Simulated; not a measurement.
**Response to strain in LaOF**

Consider LaOF (space group P4/nmm, No. 129; a = 4.040 Å, c = 5.778 Å; a cell from a computed database, its experimental status unchecked). Axes: x, y, z lie along a, b, c of the conventional cell.

Strains are applied to the cell and any free atomic positions relax; under biaxial strain the out-of-plane vector relaxes too; under stress the whole cell relaxes.

Levels (PAW): PBEsol (420 eV, no spin-orbit coupling); r2SCAN (500 eV, scalar-relativistic without spin-orbit coupling); HSE06 (420 eV, no SOC).

Band gaps by level, all at the geometries relaxed with PBEsol:

```tsv
case	PBEsol	r2SCAN	HSE06
base	4.61 eV	5.11 eV	6.43 eV
biaxial strain +0.87 %, plane normal [001], relaxed out of plane	4.61 eV	5.11 eV	6.40 eV
isotropic strain +0.64 %	4.58 eV	5.08 eV	6.40 eV
isotropic strain +2.27 %	4.51 eV	[?]	6.33 eV
uniaxial stress, 8 GPa compression along x	4.65 eV	[?]	6.44 eV
```

Task: Some entries are withheld; estimate them.

Result: 
- isotropic strain +2.27 %, r2SCAN: 5.01 eV
- uniaxial stress, 8 GPa compression along x, r2SCAN: 5.15 eV

Single points use the geometry relaxed with PBEsol. HSE06 was sampled on its mesh, a few special points and the semilocal edge points, so its gap is an upper bound. Beyond what the load breaks, stability against distortions was not tested.
